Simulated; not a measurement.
Results of PBE-D4 (PAW) for BeCl₂ (Ibam, No. 72).

Numerical settings: plane-wave cutoff 500 eV, scalar-relativistic PAW data made under PBE.

Computed at the level's own relaxed cell.

Estimate the volume per atom that the calculation returns.


- volume per atom: 22.54 Å³/atom

Computing time: around 90 core-seconds (rough).
